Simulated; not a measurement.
## Defect calculation: S_Te in zinc-blende CdTe

All values below come from PBE, PAW (plane waves to 420 eV). A supercell of 64 sites (2×2×2 repeats of a cell of 8 atoms) was used; the energies come from a 2×2×2 shifted sampling of its zone. Site at the start: the Te site. Energies of charged states are corrected for periodic images (point charge plus alignment at distant sites). Dielectric constants: PBE linear response of the host. Host gap at this level: 0.58 eV. Finite-size and sampling errors can reach tenths of an eV here. The semilocal functional narrows the gap, so deep levels can fall outside it. Spin–orbit coupling is left out, which matters for these heavy elements. Each state is the lowest found from its start.

Formation energies E_f are given with the Fermi level at the valence-band maximum. Chemical conditions: Cd-rich (Δμ(Te) = -0.93 eV, Δμ(S) = -1.33 eV, bounded by wurtzite CdS; only phases computed here count, gases as isolated molecules at 0 K); Te-rich (Δμ(Te) = 0.00 eV, Δμ(S) = -0.40 eV, bounded by wurtzite CdS; only phases computed here count, gases as isolated molecules at 0 K). Reference phases: S: S8 molecule in a box, Te: trigonal Te.

Charges with a result: +1, 0, −1. Others weren't obtained, and one of them could lie lower, also by skipping a charge.

| charge | moment (μB) | largest move off a lattice site (Å) | image correction with alignment (eV) | E_f, Cd-rich (eV) | E_f, Te-rich (eV) |
|---|---|---|---|---|---|
| +1* | quenched | 0.24 | – | – | – |
| 0 | not spin-polarised | 0.23 | 0.00 | 0.25 | 0.25 |
| −1* | quenched | 0.24 | – | – | – |

* At this level the carrier isn't localised at the defect: at charge +1 holes occupy the valence band; at charge −1 electrons occupy the conduction band. Such a state is shallow or no state of the defect, and this cell gives it no level.

Starting moments that weren't kept: charge +1 began with 1 μB and ended with 0.0; charge −1 began with 1 μB and ended with 0.0.
